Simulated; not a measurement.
The parent structure is InAs in the zinc blende structure (space group F-43m, No. 216; a = 6.1863 Å). Axes: x, y, z lie along the cube axes.

Computed with PBE, without spin-orbit coupling.

Base values:

- Volume per atom = 29.59 Å³
- Pressure = 0.0 GPa

Perturbation: biaxial strain +2.08 %, plane normal [111], relaxed out of plane (Cartesian); in-plane vectors clamped, the third vector and the atoms free.

How does this affect the valley order, volume per atom, energy relative to the base and pressure?

The valley order (the lowest conduction-band minima on the path, energy above the VBM, named in the base's zone) is Γ 0.04 eV; L along [111] 0.45 eV; L along [1-1-1] 0.75 eV; the volume per atom increases by 0.892 Å³, from 29.59 Å³ to 30.49 Å³; the energy rises by 7.9 meV/atom; the pressure (mean of the normal stresses, compression positive) goes from zero to -1.3 GPa.

Stability against distortions was not tested. The final runs are not spin-polarised. Gaps under 0.05 eV, about the width of the smearing, are given as zero.
